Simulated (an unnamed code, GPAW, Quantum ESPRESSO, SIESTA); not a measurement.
GaIr (Pm-3m, 2 atoms in the cell) computed with different codes at matched settings

Self-consistent single point.

```
CELL_PARAMETERS angstrom
      3.02850     0.00000     0.00000
      0.00000     3.02850     0.00000
      0.00000     0.00000     3.02850
ATOMIC_POSITIONS crystal
  Ga 0.00000 0.00000 0.00000
  Ir 0.50000 0.50000 0.50000
```

Shared settings, as the unnamed code writes them: kpoints.mp_grid.grid = 3 3 3; scf.occupations.method = gaussian; scf.occupations.width = 0.0073 Ry. Potentials and cutoffs stand in the table.

```csv
code,model,pressure (GPa),gap on the mesh (eV),cutoff
GPAW,"PBEsol, GPAW PAW datasets PBEsol (made by gpaw-setup)",-3.09,–,550 eV
Quantum ESPRESSO,"PBEsol, PseudoDojo standard norm-conserving (PBESOL) pseudopotentials",-3.85,1.432,80 Ry
unnamed code,"PBEsol, PAW files made with PBE",-4.07,1.441,30.9 Ry
SIESTA,"GGA PBEsol, numerical atomic orbitals DZP, PseudoDojo PBEsol standard norm-conserving potentials (rewritten from UPF to PSML)",-1.70,1.550,grid 300 Ry
```

A dash marks a value that a program does not give, or that is left out as unsure.

No gap is tabulated for GPAW: it is not read from that output, or partly filled or unconverged empty levels leave it unsure.

GaIr is a metal: the gaps in the table are artefacts of the coarse 3 3 3 mesh, whose few k-points miss the bands that cross the Fermi level. They compare the programs' levels at those k-points only.

On the unnamed code's run: spin-orbit coupling is off.

The spread over the programs that give each value: pressure within 2.37 GPa; gap on the mesh within 0.118 eV.

SIESTA uses small atom-centred bases, whose incompleteness enters pressures, forces and empty levels differently from a plane-wave cutoff. The unnamed code's pressure is given at a fixed set of plane waves, as the other plane-wave codes print theirs; with its correction for the finite basis it is -4.00 GPa. In the pressure, SIESTA (by 2.15) lies more than 1 GPa from the median of the plane-wave programs.

On the base mesh (9 9 9) the same programs gave: the unnamed code pressure -2.12 GPa; Quantum ESPRESSO pressure -1.90 GPa; GPAW pressure -1.09 GPa; SIESTA pressure -0.37 GPa.

The values differ from the base mesh's, so the mesh still matters here: the table compares the programs at equal settings.

The starting cell comes from a database of computed structures (which also holds hypothetical and non-ambient phases and stackings), without a prior relaxation at this level.

Left out of this page: CP2K (on another mesh); Elk (not drawn, or without a comparable value).

Keys are those of the unnamed code.
